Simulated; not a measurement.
Consider O vacancy in cubic BaSnO3, charge state +2. The step: a nearby O atom hops onto the vacant site; the atom moves 2.55 Å along (0.00, -0.42, 0.45) of the unit cell; the moving atom starts with neighbours Sn at 2.05, Sn at 2.18 Å and ends with Sn at 2.06, Sn at 2.15 Å. A PBE band (plane-wave PAW, one k-point at (0.250, 0.250, 0.250), 60 host sites, 43 SCF runs with any check of the saddle's order, static, no finite-size correction) gives a forward barrier of 0.66 eV. The saddle point's order was not checked, and it lies on a symmetry element of the cell, where a band can be held. The charge state is imposed; whether it is stable for some Fermi level was not computed. Forms of the defect that were not tried may lie lower.

Single points at the band's start and saddle point can refine it. Rough cost of one point, in units of the band's mean SCF on the same machine:

```json
[
 {"Level": "PBE, a 2×2×2 k-point mesh shifted by half a step", "Cost of one point": "about 4"},
 {"Level": "r2SCAN at 500 eV, one k-point at (0.250, 0.250, 0.250)", "Cost of one point": "about 2"}
]
```

Which of these move the barrier by more than 0.1 eV, and how far does each move it?

Not one does. PBE, a 2×2×2 k-point mesh shifted by half a step: 0.00 eV; r2SCAN at 500 eV, one k-point at (0.250, 0.250, 0.250): +0.06 eV. Each functional is compared with PBE at the same k-points.

The program is a first-principles code.
